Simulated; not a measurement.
**A computed series for K2S: response to strain**

Base system: K2S in the anti-fluorite structure (space group Fm-3m, No. 225; a = 7.336 Å). Axes: x, y, z lie along the cube axes.

Strains are applied to the cell and any free atomic positions relax; under biaxial strain the out-of-plane vector relaxes too.

The values are results of PBEsol (plane waves to 420 eV, PAW, no spin-orbit coupling), not measurements.

| case | smallest direct gap | gap character | out-of-plane strain |
|---|---|---|---|
| base | 2.58 eV | – | – |
| biaxial strain −2.00 %, plane normal [001], relaxed out of plane | 2.65 eV | indirect, M → Γ | … |
| biaxial strain −1.50 %, plane normal [001], relaxed out of plane | 2.63 eV | indirect, M → Γ | +1.04 % |
| biaxial strain −1.00 %, plane normal [001], relaxed out of plane | 2.61 eV | indirect, M → Γ | … |
| biaxial strain −0.50 %, plane normal [001], relaxed out of plane | 2.59 eV | indirect, M → Γ | +0.35 % |
| biaxial strain +0.50 %, plane normal [001], relaxed out of plane | … | indirect, X → Γ | -0.31 % |
| biaxial strain +1.50 %, plane normal [001], relaxed out of plane | 2.49 eV | indirect, X → Γ | -0.95 % |
| biaxial strain +2.00 %, plane normal [001], relaxed out of plane | 2.46 eV | indirect, X → Γ | -1.25 % |
| biaxial strain +2.50 %, plane normal [001], relaxed out of plane | 2.43 eV | indirect, X → Γ | -1.55 % |
| biaxial strain +3.00 %, plane normal [001], relaxed out of plane | 2.40 eV | indirect, X → Γ | -1.84 % |

### Question
Complete the table.

### Answer

- biaxial strain −2.00 %, plane normal [001], relaxed out of plane, out-of-plane strain: +1.39 %
- biaxial strain −1.00 %, plane normal [001], relaxed out of plane, out-of-plane strain: +0.69 %
- biaxial strain +0.50 %, plane normal [001], relaxed out of plane, smallest direct gap: 2.55 eV

No phonon test of stability was made. Labels are those of the standard path for the cell's own space group.

The program is a first-principles code.
